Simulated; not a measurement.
W, response to strain

The reference is W in the bcc (W type) structure (space group Im-3m, No. 229; relaxed with 0.1 eV smearing).

```
W
1.0
   -1.58442     1.58442     1.58442
    1.58442    -1.58442     1.58442
    1.58442     1.58442    -1.58442
W
1
Cartesian
  0.00000   0.00000   0.00000
```

Cartesian axes are those of the cell as printed.

Strains are applied to the cell and any free atomic positions relax.

Method: DFT with r2SCAN, PAW potentials and a 500 eV plane-wave cutoff, scalar-relativistic without spin-orbit coupling.

Candidates:
(a) uniaxial strain ε_zz = −3.00 %
(b) uniaxial strain ε_zz = −0.50 %
(c) uniaxial strain ε_zz = −2.00 %

Notes on the quantities. energy relative to the base: free energy F.

Question: Order them by energy relative to the base, lowest first.

Answer: (b) uniaxial strain ε_zz = −0.50 % (+0.7 meV/atom), (c) uniaxial strain ε_zz = −2.00 % (+11 meV/atom), (a) uniaxial strain ε_zz = −3.00 % (+26 meV/atom)

No phonon test of stability was made. All final runs are without spin polarisation.
